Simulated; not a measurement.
Base system: ZrSe2 in the CdI2 type structure (space group P-3m1, No. 164; layered, stacked along the Cartesian z axis).

```xyz
3
Lattice="3.7885 0.0000 0.0000 -1.8943 3.2810 0.0000 0.0000 0.0000 6.1821" Properties=species:S:1:pos:R:3 pbc="T T T"
Zr     0.0000     0.0000     0.0000
Se     0.0000     2.1873     1.5685
Se     1.8943     1.0937     4.6136
```

The values are results of r2SCAN+rVV10 (plane waves to 500 eV, PAW, no SOC), not measurements.

Base values:

- Band gap = 0.59 eV

The change: a free-standing slab of 2 layers (6 atoms, 3 a layer) is cut normal to the stacking axis, with 15 Å of vacuum and the in-plane cell relaxed.

Question: How does this affect the band gap?

Answer: The band gap goes up by 0.162 eV, from 0.59 eV to 0.76 eV.

Question: What does the calculation give for the valence-band top at Γ after the change?

Answer: The valence-band top at Γ (three highest levels, from the VBM) amounts to 0.00, 0.00, -0.09 eV.

Question: How does this affect the excess energy per area of both faces?

Answer: The excess energy per area of both faces (slab less bulk energy over the cell's area: twice a surface energy) is 0.32 J/m².

The excess energy carries the mismatch between the slab's and the bulk's meshes. Stability against distortions was not tested.

The program is a first-principles code.
